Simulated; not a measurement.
**A computed series for CsCl: thickness series**

The reference is CsCl in the CsCl type structure (space group Pm-3m, No. 221; a = 4.205 Å). Axes: x, y, z lie along the cube axes.

Free-standing slabs (2 atom(s) a layer) normal to [110] with 15 Å of vacuum; in-plane cell held at bulk.

All numbers come from PBE, no spin-orbit coupling.

Notes on the quantities. excess energy per area of both faces: slab less bulk energy over the cell's area: twice a surface energy; layer's space group: with vacuum.

```csv
change,band gap,excess energy per area of both faces,thickness between the outermost nuclei,layer's space group
base,5.01 eV,–,–,–
1 layer,___,–,–,Pmmm (No. 47)
2 layers,4.29 eV,0.27 J/m²,2.86 Å,Pmma (No. 51)
3 layers,___,0.28 J/m²,5.83 Å,Pmmm (No. 47)
4 layers,4.30 eV,0.28 J/m²,8.81 Å,Pmma (No. 51)
5 layers,___,0.28 J/m²,11.79 Å,Pmmm (No. 47)
6 layers,___,0.28 J/m²,14.75 Å,Pmma (No. 51)
7 layers,4.35 eV,0.28 J/m²,17.73 Å,Pmmm (No. 47)
```

### Question
Complete the table.

### Answer

- 1 layer, band gap: 3.48 eV
- 3 layers, band gap: 4.21 eV
- 5 layers, band gap: 4.31 eV
- 6 layers, band gap: 4.34 eV

Slab and bulk use different k-meshes, which limits the precision of the excess energy. Whether these cells are dynamically stable was not tested.
